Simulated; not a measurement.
# By hand: formation energy of Nb3Si (A15 (Cr3Si type), Pm-3n) from the elements

Consider the formation energy of Nb3Si (A15 (Cr3Si type), Pm-3n) from the elements. Reaction: Si (diamond) + 3 Nb (bcc) → Nb3Si (A15 (Cr3Si type)). The sign is products less reactants. The value is per atom of the solid.

Nb3Si (A15 (Cr3Si type), Pm-3n), 8 atoms in the cell; this is a structure built by hand that this text hasn't matched to a measured one; spin state with PBE: run without spin. Conventional cell: a = b = c = 5.1145 Å, α = β = γ = 90.00°.

Setting: static, neutral cells (PAW) whose structures rest at the PBE level. The program runs with its default PAW set. Other levels take these structures. The lattices are those relaxed with PBE, so at other levels the solids can be strained, which adds to the spread. A dispersion term (D3(BJ), or D4 for r2SCAN) was computed beside these levels and is taken off wherever the name lacks it.

Total energies of the cells in eV, at zero smearing width. They compare only within one column; the weights balance every element.

```json
[
 {"cell": "Nb3Si (A15 (Cr3Si type))", "atoms": "8", "weight": "+1", "PBE": "-28588.31278", "PBEsol": "-28218.98293"},
 {"cell": "Si (diamond)", "atoms": "2", "weight": "−1", "PBE": "-1271.61962", "PBEsol": "-1242.97967"},
 {"cell": "Nb (bcc)", "atoms": "1", "weight": "−6", "PBE": "-4552.28421", "PBEsol": "-4495.44105"}
]
```

PBE: (-28588.31278) − (-1271.61962) − 6 × (-4552.28421) = -2.988 eV; dividing by 8 atoms gives -0.37 eV/atom.

PBEsol: (-28218.98293) − (-1242.97967) − 6 × (-4495.44105) = -3.357 eV; dividing by 8 atoms gives -0.42 eV/atom.

What follows from the PBE value: A formula unit of Nb3Si has 4 atoms, so it forms with -0.3735 × 4 = -1.494 eV, or -144.1 kJ/mol at 96.485 kJ/mol per eV.
